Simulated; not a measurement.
A periodic model of amorphous silicon (Si₁₂₀):

```xyz
120
Lattice="13.9383 0.0874 0.0729 0.0874 14.0058 -0.4260 0.0729 -0.4260 13.0385" Properties=species:S:1:pos:R:3 pbc="T T T"
Si     6.2194     7.3361     3.9279
Si    12.2136     2.4344     8.4633
Si     6.3742    11.2709     9.9256
Si     6.1145    12.2911     0.9914
Si    10.2646     3.4760     7.5308
Si     1.3491     3.7611     1.0638
Si    13.9997    12.8346     4.9665
Si     2.4919     3.1950     4.9919
Si     0.1803    10.8188     7.6411
Si     9.7524     5.3615    10.0392
Si     5.9567     0.4846     2.9314
Si     2.4472    10.4775    -0.0811
Si     4.7116     3.9798     2.8253
Si     8.0822     4.0166     0.1886
Si     3.0205     9.2304     1.7487
Si     2.7015     5.5316    -0.0106
Si    11.1760     4.5226     2.7601
Si     0.2555     0.4911     3.7470
Si     4.1246     9.9416    11.1255
Si     6.6834     9.6827     6.6748
Si     4.5487     3.8754    11.9196
Si     1.1693     5.2165     4.5054
Si    10.6282     1.0022     1.7267
Si    13.1279    13.2632    10.4922
Si     4.0863     7.2931     0.8534
Si     6.1905    13.5486    10.3333
Si     9.6077    13.3941    -0.1980
Si    11.3265    10.0788     9.8493
Si     9.2386     8.8012    10.0803
Si     1.7082    12.2821     6.5398
Si     3.9257    12.3002     3.7669
Si     2.8535    13.3536    11.9855
Si    10.5965     7.0981     6.5238
Si     2.5561     7.0978     4.3535
Si     6.3197     6.7518    12.6429
Si     0.1225     8.8831     6.2154
Si     0.1729     2.5256     4.8897
Si     5.8183     3.7561     0.7852
Si    11.4185     4.2062    12.5874
Si    12.0927     0.1467     8.8857
Si     7.9013     0.3584    12.1604
Si     6.3166    10.4172    12.0487
Si     6.8375     0.5021     6.2423
Si     8.5344    11.9593     1.4222
Si     8.9543     5.5488     5.9293
Si     0.9000     5.4313    11.5993
Si    12.1939    12.9200     6.4149
Si     9.2274     1.7115    10.6155
Si    10.9870     3.3041    10.3876
Si     2.9843    10.7845     5.3110
Si     5.8905     7.4781     6.2760
Si    12.3821    10.8304    -0.2055
Si     4.8373    10.6927     2.2288
Si     3.5907     6.8710     6.4569
Si     6.0588     1.9918     7.8424
Si     7.4883    10.8530     4.6782
Si     3.2742     2.4429    10.4958
Si     5.1381    13.3504    12.4476
Si     5.8603    12.5805     5.0712
Si    13.6827     4.1418     3.0726
Si     7.8835    10.0642     8.6357
Si     9.3099    11.7664     7.9806
Si    10.5422     7.1776     8.8756
Si    11.5626     8.5152     0.0206
Si     2.7264     8.2193     8.1853
Si    11.4805    10.7838     7.4800
Si    10.2486     6.3327    12.1406
Si     5.7723     3.8841     6.4436
Si    11.4002    11.9308    11.4053
Si     6.6330     3.7075     4.2079
Si    13.6425     3.5561    12.4980
Si     7.4493     5.1056     9.5553
Si     8.3211     6.2885     0.4453
Si     3.9077     1.8357     3.4380
Si     0.1758     5.2185     6.7092
Si    10.1731     3.2011     1.0411
Si     7.9770     2.8646     8.9174
Si     9.6420     6.3544     2.4470
Si     3.9343     7.6724    10.2057
Si     9.5236    11.7205     3.7171
Si     6.7414     9.4332     2.9355
Si     0.3488     2.9162     7.2797
Si     7.5857     1.5414     4.2528
Si    11.3424    10.0991     3.7119
Si     3.5331     4.3903     9.1183
Si    13.5450    12.1549     1.4031
Si    10.4565     8.5559     2.1148
Si    10.4868     3.6550     4.9939
Si     6.2070     1.4911     0.7759
Si     9.7950    -0.0988     9.2326
Si     2.8967    11.8373    10.1102
Si     9.9627     1.4195     4.0574
Si     3.5344     4.4732     6.7497
Si    11.6781     9.0791     5.8282
Si     7.7528     8.5901    12.0923
Si    10.3694    13.5236     5.0021
Si     1.9800     1.5666    12.3713
Si     5.4012     5.7063    10.6342
Si     4.8656    11.1949     6.7522
Si     1.6135     9.2749     4.1036
Si     6.9696     2.7524    11.2670
Si    11.8160     5.0627     6.5301
Si     7.0774     5.6535     7.2975
Si    13.6427    10.9498     3.4824
Si     4.6314     0.8039     9.3351
Si     2.5724    13.9205     2.6052
Si    13.5763     7.5066    11.8354
Si     4.3078     6.3301     2.9874
Si     8.4694     9.5956     1.2330
Si     3.5918    12.7994     8.0503
Si     1.8689    12.5964     0.7276
Si     8.8547    13.6569     6.7219
Si    13.6456     1.0393    12.4742
Si     7.9091     5.7321     3.8914
Si     0.5312     9.6334    11.7064
Si     2.1155     6.1826     9.7340
Si     0.6183    11.2154     9.9324
Si     0.4305     7.2630     8.0088
Si    12.9501     0.5010     1.7171
Si    12.6275     7.9780     9.6855
```

Calculation: PBE, scalar-relativistic without spin-orbit coupling (plane waves to 420 eV, PAW).

The cell was made by melting and quenching with the CHGNet potential and then relaxed with DFT. The hot cell started wider than the set density and was brought back towards it in steps. It is the lowest in DFT energy of 4 quenches. It is a model cell: composition and starting density were chosen by hand, and all elements were melted together. No dispersion term was used. A short ab initio anneal came between quench and relaxation. Its density started from a set value of 2.20 and ended at 2.20 g/cm³. The quench (nominally 230 K/ps over its main leg) was far faster than any real one, so the model tends to hold more defects than a real film. Values belong to this one cell and scatter from quench to quench. The volume was held where the preparation left it and the shape relaxed, at a PBE pressure of -1.2 GPa (tension). Stress components on the final sampling reach 1.3 GPa. On a 2×2×2 Γ-centred mesh force components of up to 0.28 eV/Å stay, since the relaxation ran on the zone centre alone.

Cut-offs for bonds: Si-Si 2.72 Å.

Q: Give the coordination numbers, mean bond lengths and angles.

A: 
```
Quantity                                                 Value
-----------------------  -------------------------------------
Mean coordination of Si  4.02 (5 with 3, 108 with 4, 7 with 5)
Mean Si-Si bond          2.406 Å (spread 0.070 Å, 241 counted)
Bond angle at Si                     mean 107.6°, spread 17.1°
```

Q: Which atoms depart from the most common coordination of their element?

A: Si3 has 3 (Si42 2.29 Å, Si26 2.32 Å, Si61 2.32 Å); Si4 has 5 (Si53 2.39 Å, Si58 2.41 Å, Si42 2.46 Å, Si44 2.48 Å, Si11 2.67 Å); Si5 has 3 (Si2 2.40 Å, Si102 2.43 Å, Si88 2.55 Å; Si77 at 2.74 Å just beyond); Si15 has 3 (Si12 2.29 Å, Si53 2.38 Å, Si25 2.39 Å; Si100 at 2.74 Å just beyond); Si41 has 5 (Si26 2.42 Å, Si89 2.42 Å, Si48 2.44 Å, Si27 2.46 Å, Si101 2.72 Å); Si48 has 5 (Si90 2.35 Å, Si49 2.38 Å, Si77 2.40 Å, Si41 2.44 Å, Si101 2.57 Å); Si66 has 5 (Si94 2.38 Å, Si62 2.43 Å, Si28 2.48 Å, Si47 2.49 Å, Si9 2.65 Å); Si82 has 3 (Si75 2.38 Å, Si2 2.42 Å, Si37 2.43 Å); Si85 has 3 (Si116 2.37 Å, Si93 2.37 Å, Si57 2.40 Å; Si98 at 2.74 Å just beyond); Si88 has 5 (Si102 2.47 Å, Si92 2.48 Å, Si17 2.49 Å, Si5 2.55 Å, Si45 2.61 Å); Si116 has 5 (Si46 2.35 Å, Si85 2.37 Å, Si79 2.40 Å, Si65 2.63 Å, Si118 2.64 Å); Si118 has 5 (Si75 2.44 Å, Si36 2.44 Å, Si120 2.45 Å, Si65 2.49 Å, Si116 2.64 Å).
